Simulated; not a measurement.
**A computed series for V4GeS8: pressure series**

The parent structure is V4GeS8 (space group F-43m, No. 216; a = 9.515 Å; ferromagnetic; a cell from a computed database, its experimental status unchecked).

Cell and atoms are relaxed at each pressure.

Level of theory: PBEsol/PAW, spin-orbit coupling left out.

| change | volume per atom | largest site moment |
|---|---|---|
| base | 16.57 Å³ | 0.37 μB |
| pressure −2 GPa | 16.99 Å³ | 0.39 μB |
| pressure −1 GPa | 16.77 Å³ | 0.38 μB |
| pressure 0.3 GPa | 16.50 Å³ | 0.37 μB |
| pressure 0.7 GPa | 16.43 Å³ | 0.37 μB |
| pressure 1.5 GPa | 16.29 Å³ | 0.36 μB |
| pressure 3 GPa | 16.03 Å³ | 0.34 μB |
| pressure 5 GPa | … | … |
| pressure 7.5 GPa | 15.39 Å³ | 0.29 μB |
| pressure 10 GPa | 15.09 Å³ | 0.25 μB |

Problem. Complete the table.

Solution. 
- pressure 5 GPa, volume per atom: 15.73 Å³
- pressure 5 GPa, largest site moment: 0.32 μB

Other magnetic orders, which the real material may have, were not ruled out. Load acts through the strain it causes; cell and atoms are relaxed under it. Stability against distortions was not tested. No other phases were tried under pressure. The base started in F222 and relaxed to F-43m at this level.
